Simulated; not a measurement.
NH3 on the (0001) surface of alpha quartz (every outer O closed by H; a constructed slab, bottom: O), one in a cell of 22 Å², energies for each. Energies are against NH3(g), without zero-point or thermal terms; each row is named by its start (#2, #3: further inequivalent places of a kind).

Host crystal: alpha quartz, with a band gap (PBE, scalar-relativistic without spin-orbit coupling).

All values below come from PBE with D3(BJ) dispersion (plane waves to 420 eV, PAW).

Model: 25-atom slab, 9.4 Å thick at the start with caps and adatoms under the adsorbate (thin: gaps and levels are the slab's own), 5x5x1 mesh, Fermi-Dirac 0.01 eV, dipole correction, 10 atoms held, the rest relaxed; each run with such symmetry as its start has; no spin, no spin-orbit, no U.

A negative adsorption energy means that the adsorbate is more stable on the surface than in its reference. Starts that drift may end in the same place. Heights count from the host atoms within 0.3 Å of the top one.

```csv
starting site,E_ads (eV),height (Å),nearest host atom (Å),bonded to,change of the vacuum step (eV),lateral drift (Å)
top H,-0.56,1.23,H 1.63,none within bonding distance,-2.69,0.5
top O,-0.59,1.13,H 1.62,none within bonding distance,-2.53,1.6
top H #2,-0.35,1.35,H 1.69,none within bonding distance,-2.66,0.6
```
